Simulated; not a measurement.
The reference is V in the bcc (W type) structure (space group Im-3m, No. 229; a = 2.997 Å). Axes: x, y, z lie along the cube axes.

Computed with an electronic-structure code, PBE, PAW, cutoff 420 eV, no SOC, earlier PAW set.

The change: a free-standing slab of 7 layers (7 atoms, 1 a layer) is cut normal to [110], with 15 Å of vacuum and the in-plane cell held at bulk.

Task: What happens to the excess energy per area of both faces, change of the spacing d23 from its bulk value of 2.119 Å and change of the spacing d12 from its bulk value of 2.119 Å?

Result: The excess energy per area of both faces (slab less bulk energy over the cell's area: twice a surface energy) amounts to 4.8 J/m² (uncertain by up to 0.2 J/m²); the change of the spacing d23 from its bulk value of 2.119 Å amounts to +0.4 %; the change of the spacing d12 from its bulk value of 2.119 Å comes out as -6.0 %.

Slab and bulk use different k-meshes, which limits the precision of the excess energy. Whether these cells are dynamically stable was not tested. Starting moments died away, wholly or in part, for the base; another magnetic solution may exist. The final runs are not spin-polarised.
